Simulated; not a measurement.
End structure of the (113) surface of germanium, 1 pair of surface atoms bonded, Si on all atoms bonded under the surface atoms, H on every dangling bond (bottom of the slab: paired like the top but without Si, H on every dangling bond, free):

```yaml
crystal:
  lattice:
    - [8.14587, 0.00000, 0.00000]
    - [2.03647, 6.75420, 0.00000]
    - [0.00000, 0.00000, 30.00000]
  atoms:
    - { symbol: Ge, position: [0.08926, 0.01270, 0.32495] }
    - { symbol: Ge, position: [0.40212, 0.00677, 0.32419] }
    - { symbol: Ge, position: [0.40170, 0.35514, 0.33494] }
    - { symbol: Ge, position: [0.91927, 0.36250, 0.33577] }
    - { symbol: Ge, position: [0.13511, 0.47073, 0.37896] }
    - { symbol: Ge, position: [0.63743, 0.44231, 0.37554] }
    - { symbol: Ge, position: [0.54010, 0.81004, 0.39015] }
    - { symbol: Ge, position: [0.04905, 0.82923, 0.39276] }
    - { symbol: Ge, position: [0.27599, 0.90957, 0.43695] }
    - { symbol: Ge, position: [0.76871, 0.91051, 0.43333] }
    - { symbol: Ge, position: [0.68121, 0.27314, 0.44906] }
    - { symbol: Ge, position: [0.18158, 0.27586, 0.44952] }
    - { symbol: Ge, position: [0.40909, 0.36364, 0.49276] }
    - { symbol: Ge, position: [0.90909, 0.36364, 0.49276] }
    - { symbol: Ge, position: [0.81818, 0.72727, 0.50724] }
    - { symbol: Ge, position: [0.31818, 0.72727, 0.50724] }
    - { symbol: Ge, position: [0.54631, 0.81643, 0.55135] }
    - { symbol: Ge, position: [0.04631, 0.81313, 0.55084] }
    - { symbol: Ge, position: [0.95119, 0.18345, 0.56333] }
    - { symbol: Ge, position: [0.45750, 0.18257, 0.56734] }
    - { symbol: Si, position: [0.68681, 0.28383, 0.60778] }
    - { symbol: Si, position: [0.17622, 0.26800, 0.60537] }
    - { symbol: Si, position: [0.09411, 0.61254, 0.61874] }
    - { symbol: Si, position: [0.59316, 0.63659, 0.62166] }
    - { symbol: Ge, position: [0.82693, 0.72762, 0.66002] }
    - { symbol: Ge, position: [0.31077, 0.72084, 0.65910] }
    - { symbol: Ge, position: [0.13984, 0.07430, 0.66968] }
    - { symbol: Ge, position: [0.82501, 0.07976, 0.67048] }
    - { symbol: H, position: [0.04524, 0.92103, 0.28101] }
    - { symbol: H, position: [0.48433, 0.91940, 0.27912] }
    - { symbol: H, position: [0.37470, 0.46468, 0.28920] }
    - { symbol: H, position: [0.89166, 0.47323, 0.29018] }
    - { symbol: H, position: [0.85187, 0.62842, 0.70691] }
    - { symbol: H, position: [0.33526, 0.62091, 0.70591] }
    - { symbol: H, position: [0.18362, 0.15377, 0.71516] }
    - { symbol: H, position: [0.74842, 0.15585, 0.71685] }
```

Set-up: 36 atoms, 13.8 Å thick at the start with caps and adatoms (thin: gaps and levels are the slab's own); mesh 4x4x1; 0.025 eV smearing; dipole correction on; 4 atoms held, the rest relaxed; no symmetry held; no spin, no spin-orbit, no U. In PBE it lies 0.27 eV a 1x1 cell over the lowest computed structure of the same composition (1 pair of surface atoms bonded, Si on all surface atoms, H on every dangling bond).

Problem. Predict the highest filled level below the top vacuum level from PBE.

Solution. 4.78 eV

Problem. Estimate the gap of the slab on its k-mesh that PBE returns for this input.

Solution. 0.84 eV
